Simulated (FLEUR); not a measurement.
```yaml
crystal:
  lattice:
    - [0.00000, 4.03612, 4.03612]
    - [4.03612, 0.00000, 4.03612]
    - [4.03612, 4.03612, 0.00000]
  atoms:
    - { symbol: Ca, position: [0.25000, 0.25000, 0.25000] }
    - { symbol: Ca, position: [0.75000, 0.75000, 0.75000] }
    - { symbol: Ca, position: [0.50000, 0.50000, 0.50000] }
    - { symbol: In, position: [0.00000, 0.00000, 0.00000] }
```

Computed with LDA (Perdew-Zunger), all-electron FLAPW (FLEUR), scalar-relativistic valence with spin-orbit coupling in second variation in FLEUR.

The set-up and first iterations of a FLEUR log for Ca₃In (Fm-3m, 4 atoms in the cell):

```
      Welcome to FLEUR        (www.flapw.de)
      MaX-Release 8.1          (www.max-centre.eu)

 ========== k-point set info ==========
 Selected k-point list: default-1
 k-point list type: mesh
 5 x 5 x 5
 Number of k points: 21

 ------------Calculation Setup---------------------------
           1           3           7          21
 Number of basis functions:          909
 Iteration:     1   Distance:       2.88898080 me/bohr^3
 Iteration:     2   Distance:       2.70990447 me/bohr^3
 Iteration:     3   Distance:       1.04332601 me/bohr^3
 Iteration:     4   Distance:       0.55867245 me/bohr^3
 Iteration:     5   Distance:       0.48436105 me/bohr^3
```

### Question
The run is set to stop once the distance falls below 0.00001 me/bohr^3, or else after 80 iterations. How does it end?

### Answer
The run ended unconverged after 80 iterations. The density distance stalls at some 0.0001 to 0.0006 me/bohr^3, above the threshold of 0.00001, though the total energy is steady to 0.01 eV. "Run finished successfully" only means that the program ended normally. The log goes on:

```
   [... 71 lines left out ...]
 Iteration:    77   Distance:       0.00019793 me/bohr^3
 Iteration:    78   Distance:       0.00050088 me/bohr^3
 Iteration:    79   Distance:       0.00023569 me/bohr^3
 Iteration:    80   Distance:       0.00012389 me/bohr^3
 Run finished successfully
 Stop message:
   all done

[file out, last iteration]
             iter=     80
[...]
          total density-effective poten   -1.2954099129E+04
          total charge density-energy d   -2.5825640558E+02
 Updated energy parameters for spin:           1
[...]
 fermi energy and band-weighting factors:
   [... 14 lines left out ...]

[...]
FERMIE:
          first approx. to ef    (T=0)  :   0.170737 htr   (energy of the highest occ. eigenvalue)
          number of occ. states  (T=0)  :        904
          first approx. to seigv (T=0)  : -45.016485 htr
          sum of weights of occ. states :  43.024000
          sum of semicore charge        :   0.000000 e
FERHIS:  Fermi-Energy by histogram:
          bandgap                     :   0.000000 htr
          charge neutrality (T=0)     :   0.048000    (zero if the highest occ. eigenvalue is "entirely" occupied)
     EF_NEWTON:  Adjust Fermi-Energy by Newton-Method.
   [... lines left out ...]
 Direct bandgap for spin            1 :    2.4235558368876281E-002  Htr
 ---->    free energy=                     -7914.5001034551 htr
   [... lines left out ...]
                       FX_TOT= 0.000000 FY_TOT= 0.000000 FZ_TOT= 0.000000
 TOTAL FORCE FOR ATOM TYPE=  3  X=  0.000   Y=  0.000   Z=  0.000
                       FX_TOT= 0.000000 FY_TOT= 0.000000 FZ_TOT= 0.000000
No new postions, force convergence required= 0.00001; max force distance= 0.00000
---->    distance of charge densities for spin  1                 it=   80:     0.000124 me/bohr**3
GENERALIZED ANDERSON MIXING: alpha=   0.05000 History-length=9
     ******* it= 80  is completed********
```

The starting cell comes from a database of computed structures (which also holds hypothetical and non-ambient phases and stackings), without a prior relaxation at this level. Values depend on the basis (sphere radii, cutoffs, local orbitals), which need not be converged.

The run was DFT, LDA (Perdew-Zunger), all-electron FLAPW (FLEUR), scalar-relativistic valence with spin-orbit coupling in second variation. Main settings of its input:

- Kmax: 3.8 1/bohr
- GmaxXC: 15.2 1/bohr
- xcFunctional: pz
- jspins: 1
- l_soc: T
- mode: hist
- fermiSmearingEnergy: 0.00367493 Htr
- mesh (inpgen div1-3): 5 5 5
- inpgen gamma flag: false
- Gmax: 15.2 1/bohr
- numbands: 0
- maxIterBroyd: 15
